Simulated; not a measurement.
We consider antifluorite Na₂O, described by rVV10 (plane waves, PAW).

Run with plane-wave cutoff 520 eV, 10×10×10 k mesh, Fermi–Dirac smearing 0.01 eV, scalar-relativistic PAW data made under PBE.

Computed points:

```json
[
 {"V (Å³/atom)": "13.401", "E − E_lowest (meV/atom)": "8.75"},
 {"V (Å³/atom)": "13.687", "E − E_lowest (meV/atom)": "3.75"},
 {"V (Å³/atom)": "13.972", "E − E_lowest (meV/atom)": "0.90"},
 {"V (Å³/atom)": "14.257", "E − E_lowest (meV/atom)": "0.00"},
 {"V (Å³/atom)": "14.542", "E − E_lowest (meV/atom)": "0.84"},
 {"V (Å³/atom)": "14.827", "E − E_lowest (meV/atom)": "3.24"},
 {"V (Å³/atom)": "15.112", "E − E_lowest (meV/atom)": "7.05"}
]
```

Task: Fit the third-order Birch–Murnaghan equation and give B0 and B′.

Result: V0 = 14.257 Å³/atom, B0 = 48.9 GPa, B′ = 4.4 (fit to the energies at full precision).

Measured, for comparison: equilibrium volume per atom 14.25 Å³/atom (room temperature, not corrected to a static lattice; as tabulated in Shukla et al. (1998), arXiv:cond-mat/9803380). Computed (rounded) less measured: equilibrium volume per atom +0.1 %.

Static lattice: no zero-point or thermal effects.
